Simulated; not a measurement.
A set of related cells and their work function (top / bottom face where they differ).

Cell A: a slab of Cu (fcc, Fm-3m) cut along (111), 21 atoms, hexagonal cell of 5.13 Å (22.8 Å²), symmetry P3m1 within 0.02 Å, 9.4 Å thick under 16 Å of vacuum, in-plane vectors held at the crystal's; planes from bottom to top: Cu4 × 5 | N; added, foreign or displaced atoms, above the top plane: N bound to 3 Cu at 1.83 Å; spin state with PBE: run without spin, k-point mesh 11×11×1.
```
CELL_PARAMETERS angstrom
      5.13214     0.00000     0.00000
      2.56607     4.44457     0.00000
      0.00000     0.00000    25.73888
ATOMIC_POSITIONS crystal
  Cu 0.83361 0.33319 0.31249
  Cu 0.33319 0.33319 0.31249
  Cu 0.83333 0.83333 0.31227
  Cu 0.33319 0.83361 0.31249
  Cu 0.99993 0.99993 0.39296
  Cu 0.50014 0.99993 0.39296
  Cu 0.99993 0.50014 0.39296
  Cu 0.50000 0.50000 0.39311
  Cu 0.16667 0.16667 0.47360
  Cu 0.66709 0.16581 0.47417
  Cu 0.16581 0.66709 0.47417
  Cu 0.66709 0.66709 0.47417
  Cu 0.83438 0.33281 0.55452
  Cu 0.33281 0.33281 0.55452
  Cu 0.83333 0.83333 0.55624
  Cu 0.33281 0.83438 0.55452
  Cu 0.99426 0.99426 0.63786
  Cu 0.51147 0.99426 0.63786
  Cu 0.99426 0.51147 0.63786
  Cu 0.50000 0.50000 0.63390
  N  0.16667 0.16667 0.67643
```

Cell B: a slab of Cu (fcc, Fm-3m) cut along (111), 6 atoms, hexagonal cell of 2.57 Å (5.7 Å²), symmetry P3m1 within 0.02 Å, 9.7 Å thick under 16 Å of vacuum, in-plane vectors held at the crystal's; planes from bottom to top: Cu × 5 | N; added, foreign or displaced atoms, above the top plane: N bound to 3 Cu at 1.91 Å; spin state with PBE: run without spin, k-point mesh 21×21×1.
```
Cu5N
1.0
    2.56607     0.00000     0.00000
    1.28304     2.22228     0.00000
    0.00000     0.00000    25.73888
Cu N
5 1
Direct
  0.66667   0.66667   0.31128
  0.00000   0.00000   0.39207
  0.33333   0.33333   0.47352
  0.66667   0.66667   0.55482
  0.00000   0.00000   0.63936
  0.33333   0.33333   0.68623
```

Computed with an electronic-structure code (plane waves, PAW), its PAW set soft_1, cutoff 420 eV, 500 eV for r2SCAN. The structures are at rest with PBE, within the held lattices; other levels are single points on them. Neutral cells; Fermi-Dirac smearing of at most 0.10 eV in the solids, energies taken to zero width. The lattices are those relaxed with PBE, so at other levels the solids can be strained, which adds to the spread. Larger cells are relaxed from a start prepared with the learned potential CHGNet till forces fall under 0.03 eV/Å, which some starts already meet. The structures are the rest points that the relaxations reached, not proven lowest. The d electrons get no Hubbard U. No correction for cell size. A dispersion term ran beside these levels; it doesn't touch the electrons. Vacuum level less Fermi level; the slabs are metallic.

Question: Give the work function (top / bottom face where they differ) (eV) at the level r2SCAN, cell by cell.

Answer: 
| cell | r2SCAN |
|---|---|
| A | 5.89 / 4.85 |
| B | 7.80 / 4.86 |

With r2SCAN the top face's value of B exceeds that of A by 1.91 eV.

Question: Does the picture change with the functional?

Answer: 
| cell | PBE |
|---|---|
| A | 5.77 / 4.82 |
| B | 7.55 / 4.82 |

With PBE the top face's value of B exceeds that of A by 1.78 eV.

The program is a code for electronic structure.
